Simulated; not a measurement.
Starting geometry of a relaxation of a model of amorphous hafnia (Hf18O36), as a machine-learned potential (CHGNet) and a short ab initio anneal left it, thermal displacements included (the thermostat lags, so the frame can be far hotter than the set 300 K). It is a model cell: composition and starting density were chosen by hand, and all elements were melted together.

```yaml
crystal:
  lattice:
    - [8.99556, 0.00000, 0.00000]
    - [0.00000, 8.99556, 0.00000]
    - [0.00000, 0.00000, 8.99556]
  atoms:
    - { symbol: Hf, position: [0.62768, 0.49666, 0.45715] }
    - { symbol: Hf, position: [0.66930, 0.63411, 0.05793] }
    - { symbol: Hf, position: [0.84214, 0.34341, 0.76430] }
    - { symbol: Hf, position: [0.65311, 0.98243, 0.77516] }
    - { symbol: Hf, position: [0.03789, 0.92824, 0.12250] }
    - { symbol: Hf, position: [0.09080, 0.28840, 0.13049] }
    - { symbol: Hf, position: [0.18348, 0.07523, 0.76688] }
    - { symbol: Hf, position: [0.02994, 0.60076, 0.93246] }
    - { symbol: Hf, position: [0.72447, 0.24402, 0.12762] }
    - { symbol: Hf, position: [0.44683, 0.42607, 0.85552] }
    - { symbol: Hf, position: [0.27007, 0.63151, 0.20572] }
    - { symbol: Hf, position: [0.25089, 0.86045, 0.48748] }
    - { symbol: Hf, position: [0.36701, 0.76369, 0.82026] }
    - { symbol: Hf, position: [0.65905, 0.91309, 0.34715] }
    - { symbol: Hf, position: [0.27410, 0.47963, 0.54629] }
    - { symbol: Hf, position: [0.99311, 0.16302, 0.45342] }
    - { symbol: Hf, position: [0.35707, 0.17349, 0.33372] }
    - { symbol: Hf, position: [0.92359, 0.75047, 0.58580] }
    - { symbol: O, position: [0.15358, 0.80371, 0.27013] }
    - { symbol: O, position: [0.31750, 0.32035, 0.15980] }
    - { symbol: O, position: [0.41992, 0.95253, 0.36163] }
    - { symbol: O, position: [0.39198, 0.58658, 0.39237] }
    - { symbol: O, position: [0.12396, 0.64761, 0.50608] }
    - { symbol: O, position: [0.88901, 0.70412, 0.03347] }
    - { symbol: O, position: [0.41260, 0.97350, 0.78628] }
    - { symbol: O, position: [0.58127, 0.78412, 0.89974] }
    - { symbol: O, position: [0.63905, 0.98219, 0.56733] }
    - { symbol: O, position: [0.58259, 0.12663, 0.22409] }
    - { symbol: O, position: [0.33244, 0.26446, 0.77313] }
    - { symbol: O, position: [0.55593, 0.51682, 0.68393] }
    - { symbol: O, position: [0.18113, 0.77051, 0.01978] }
    - { symbol: O, position: [0.72400, 0.15871, 0.90465] }
    - { symbol: O, position: [0.66691, 0.42273, 0.95201] }
    - { symbol: O, position: [0.72365, 0.68913, 0.49984] }
    - { symbol: O, position: [0.10726, 0.10897, 0.98195] }
    - { symbol: O, position: [0.86060, 0.87225, 0.76500] }
    - { symbol: O, position: [0.14770, 0.85842, 0.74136] }
    - { symbol: O, position: [0.45509, 0.31417, 0.47703] }
    - { symbol: O, position: [0.81936, 0.33141, 0.52849] }
    - { symbol: O, position: [0.42503, 0.56487, 0.03372] }
    - { symbol: O, position: [0.13084, 0.09923, 0.26100] }
    - { symbol: O, position: [0.67211, 0.47310, 0.23833] }
    - { symbol: O, position: [0.36948, 0.73502, 0.61129] }
    - { symbol: O, position: [0.22774, 0.08128, 0.52170] }
    - { symbol: O, position: [0.26027, 0.56391, 0.77298] }
    - { symbol: O, position: [0.90402, 0.26723, 0.25148] }
    - { symbol: O, position: [0.59162, 0.74455, 0.22397] }
    - { symbol: O, position: [0.98186, 0.37088, 0.94069] }
    - { symbol: O, position: [0.89753, 0.55663, 0.74643] }
    - { symbol: O, position: [0.90699, 0.93893, 0.45926] }
    - { symbol: O, position: [0.15062, 0.32767, 0.44042] }
    - { symbol: O, position: [0.98923, 0.18016, 0.68490] }
    - { symbol: O, position: [0.83239, 0.99330, 0.15832] }
    - { symbol: O, position: [0.11211, 0.50819, 0.14267] }
```

Calculation: PBE, scalar-relativistic without spin-orbit coupling (plane waves to 420 eV, PAW). Sampling: the zone centre alone; Fermi-Dirac width 0.02 eV; no spin polarisation. The cell may change its volume, not its shape.

Neighbours within Hf-Hf 3.34 Å, Hf-O 2.74 Å, O-O 1.58 Å count as bonded. Two cations that share two anions don't count as bonded, nor two that share one unless they lie closer than Hf-Hf 3.25 Å.

What does the relaxation do?

The energy falls by 135 meV/atom in 23 steps, and the largest force component goes from 3.29 to 0.017 eV/Å. The run converged. The volume changes by -5.8 %, to 686.0 Å³ (the energy change holds a step of up to some meV/atom where a fresh plane-wave basis is taken at the new cell). Stress components of up to 2.2 GPa stay. Mean coordination at one set of cut-offs (metal atoms count anions alone where O, N, F or Cl are present): Hf 6.06 to 6.44, O 3.03 to 3.22.

How do the atoms move (Å, apart from the cell's own change and a common shift)?


| atom | dx | dy | dz |
|---|---|---|---|
| O43 | 0.76 | 0.56 | 0.28 |
| O20 | 0.22 | -0.44 | -0.65 |
| O30 | 0.13 | -0.65 | 0.13 |
| O25 | -0.18 | 0.30 | 0.56 |
| O27 | 0.13 | 0.50 | -0.21 |
| Hf11 | 0.44 | 0.26 | -0.01 |
| O29 | -0.37 | 0.17 | -0.31 |
| O35 | -0.36 | -0.28 | -0.02 |
| O54 | 0.42 | 0.02 | -0.14 |
| Hf10 | -0.09 | -0.33 | 0.25 |
| Hf12 | 0.15 | -0.28 | 0.23 |
| O32 | -0.26 | 0.06 | -0.25 |
| O50 | 0.12 | -0.01 | -0.34 |
| O47 | -0.31 | 0.07 | -0.07 |
| O22 | -0.10 | 0.15 | 0.27 |
| O51 | 0.00 | 0.01 | -0.32 |
| O24 | 0.12 | 0.01 | 0.29 |
| Hf13 | 0.08 | 0.07 | 0.29 |
| Hf15 | -0.14 | -0.25 | 0.12 |
| O23 | -0.11 | -0.12 | 0.26 |
| Hf5 | -0.15 | -0.12 | 0.23 |
| O44 | -0.22 | -0.18 | 0.10 |
| O40 | 0.12 | 0.18 | -0.20 |
| O53 | -0.29 | -0.02 | 0.00 |
| Hf3 | -0.28 | 0.08 | -0.05 |
| O34 | 0.04 | 0.04 | -0.28 |
| O36 | -0.14 | 0.14 | -0.18 |
| O19 | 0.10 | -0.07 | 0.23 |
| O42 | -0.14 | -0.21 | -0.03 |
| O38 | -0.13 | 0.12 | -0.17 |
| O28 | -0.08 | 0.09 | 0.21 |
| Hf8 | 0.24 | -0.03 | -0.04 |
| O39 | -0.14 | 0.17 | -0.07 |
| Hf4 | -0.14 | -0.07 | -0.16 |
| O45 | 0.02 | -0.08 | 0.20 |
| O26 | 0.21 | 0.04 | 0.04 |
| Hf6 | 0.14 | -0.05 | -0.14 |
| O31 | 0.17 | 0.10 | -0.02 |
| O52 | -0.05 | 0.19 | -0.01 |
| O37 | 0.09 | -0.09 | -0.13 |
| O49 | 0.01 | 0.16 | 0.06 |
| Hf1 | -0.02 | -0.15 | 0.02 |
| Hf14 | -0.01 | 0.13 | -0.03 |
| O33 | 0.11 | 0.00 | 0.08 |
| O41 | 0.08 | -0.08 | -0.07 |
| Hf17 | -0.01 | -0.13 | 0.00 |
| O21 | -0.02 | -0.09 | 0.08 |
| Hf9 | -0.03 | -0.05 | -0.09 |
| O46 | 0.03 | -0.02 | -0.10 |
| Hf16 | -0.09 | 0.05 | 0.01 |
| Hf7 | -0.04 | 0.05 | 0.08 |
| Hf2 | 0.08 | 0.03 | 0.05 |
| Hf18 | -0.09 | 0.01 | 0.01 |
| O48 | -0.01 | 0.03 | 0.00 |
